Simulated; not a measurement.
The starting structures come from a database of crystals and need not be the phases stable at ambient conditions.

By PBEsol, the system below comes out a metal.

Number of open channels a spin (the run has no spin polarisation) at the Fermi level over the two-dimensional zone of Cu3Pt (Pm-3m, Cu3Au type, 4 atoms a cell, 12.5 Å³ an atom, -3 GPa at this level), current along the normal of (110), in fractions of the in-plane reciprocal vectors; no spin-orbit coupling.

Computed with PBEsol (plane waves, PAW).

```
|09755555555555555555555579|
|09775555555555555555555779|
|09775555555555555555555779|
|09777555555555555555557779|
|07777755555555555555577777|
|07777775555555555555777777|
|29777775555555555555777779|
|59755555222222222225555579|
|59755555222222222225555579|
|59755555222222222225555579|
|29777775555555555555777779|
|07777775555555555555777777|
|07777755555555555555577777|
|09777555555555555555557779|
|09775555555555555555555779|
|09775555555555555555555779|
|09755555555555555555555579|
|09955555555555555555555599|
```
Scale: ten equal steps from 0 (start of '0') to 4 (end of '9'), in the order '0123456789'; x runs from -0.500 to 0.462, y from -0.500 (bottom) to 0.444 (top).

The cell's area is 19.18 Å². Estimate the mean number of channels and the conductance per area of one spin.

Mean 2.22 channels, 3 % of the zone closed; G/A = 3.874 × 10⁻⁵ S × 2.22 / 19.18 Å² = 0.45 × 10¹⁵ S/m².
